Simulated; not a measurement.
An H-capped Ge nanowire along [110], 8 atoms a period besides the caps, relaxed period 4.061 Å, atoms relaxed at each strain.

```tsv
strain	energy (meV a period)	axial force (nN)
-0.015	+18.0	-0.98
+0.015	+18.8	+0.95
```

Computed with PBE (plane waves to 420 eV, PAW). Mesh 1×1×8. No spin polarisation. Periodic along z alone, with about 11 Å of vacuum beside it. An idealised model, cut from the bulk lattice. Symmetry and one short period hold its shape; lower forms weren't sought. Values not marked SOC lack spin–orbit coupling. Buckling under compression is shut out by symmetry and the short period. Energies are free energies at a Fermi–Dirac width of 0.02 eV, from the unstrained cell.

Largest distance between nuclei across the axis 9.3 Å.

### Question
Work out the axial stiffness dF/dε in two ways, and what it means for a modulus.

### Answer
From the forces: (+0.95 − (-0.98))/0.030 = 64.3 nN. From the energies: (E₊ + E₋)/(ε² c) = 0.0368 eV/(0.015² × 4.061 Å) = 40.27 eV/Å = 64.5 nN. The two agree to within 1 %. A modulus needs an area, which is a convention at this size: a disc as wide as the nuclei (9.3 Å) gives 95 GPa, one 2.5 Å wider 59 GPa.
